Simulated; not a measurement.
Consider the following.

```xyz
1
Lattice="2.5104 0.0000 0.0000 0.0000 2.5104 0.0000 0.0000 0.0000 2.5104" Properties=species:S:1:pos:R:3 pbc="T T T"
Ru     0.0000     0.0000     0.0000
```

Computed with PBE, rigid bands (plane waves, PAW, scalar-relativistic). Condition of this run: functional PBE, cell relaxed with it. Cell: cell and atoms relaxed with PBE.

For narrow interconnects the product ρ₀λ of bulk resistivity and mean free path ranks metals, the lower the better. What is it here?

4.1 ×10⁻¹⁶ Ω·m².

And the Drude plasma energy and the root-mean-square Fermi velocity at 300 K?

8.9 eV; 5.6e5 m/s.

A metal at this level (no band gap); rigid bands, thermally averaged at 300 K, both spins. Spin-orbit coupling is left out. τ is one relaxation time for all states; the product of resistivity and mean free path takes one path for all states instead.

Ru (Pm-3m) is not the form stable at room temperature and pressure; it is a metastable, high-pressure, high- or low-temperature or hypothetical form.
